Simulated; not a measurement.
**Zinc-blende GaN under load (space group I-4m2 once loaded; not the usual wurtzite phase): band-edge transport data**

Consider the following.

```
CELL_PARAMETERS angstrom
      0.00000     2.43965     1.78055
      2.43965     0.00000     1.78055
      2.43965     2.43965     0.00000
ATOMIC_POSITIONS crystal
  Ga 0.00000 0.00000 0.00000
  N  0.25000 0.25000 0.25000
```

All values below come from r2SCAN with spin-orbit coupling, rigid bands (plane waves, PAW). Condition of this run: uniaxial stress along [001] of 20 GPa (compression positive) (the target of the relaxation). Geometry: cell and atoms relaxed with PBEsol, then loaded as said.

```
Quantity                                                                                                                                                           Result
---------------------------------------------------------------------------------------------------------------------------------------  --------------------------------
band gap                                                                                                                                                          1.89 eV
electron conductivity mass (300 K, dilute)                                                                                               0.20 (x), 0.20 (y), 0.161 (z) mₑ
hole conductivity mass (300 K, dilute)                                                                                                    1.09 (x), 1.09 (y), 0.21 (z) mₑ
effective density of states N_c (300 K)                                                                                                                       2.0e18 cm⁻³
effective density of states N_v (300 K)                                                                                                                       1.1e19 cm⁻³
density-of-states mass, electrons                                                                                                                                0.186 mₑ
density-of-states mass, holes                                                                                                                                     0.59 mₑ
Seebeck coefficient, n-type 1e19 cm⁻³, 300 K                                                                                                                    -109 μV/K
Seebeck coefficient, p-type 1e19 cm⁻³, 300 K                                                                                                                     237 μV/K
best p-type power factor at 300 K for τ = 10 fs (best axis; densities from 1e16 to 1e21 cm⁻³ tried, whether or not they can be reached)       7.2 μW/(cm·K²) at 3e19 cm⁻³
```

Rigid bands; masses and Seebeck coefficients take one relaxation time τ for all states and one kind of carrier; polarons and phonon drag are left out. Geometry: cell and atoms relaxed with PBEsol.
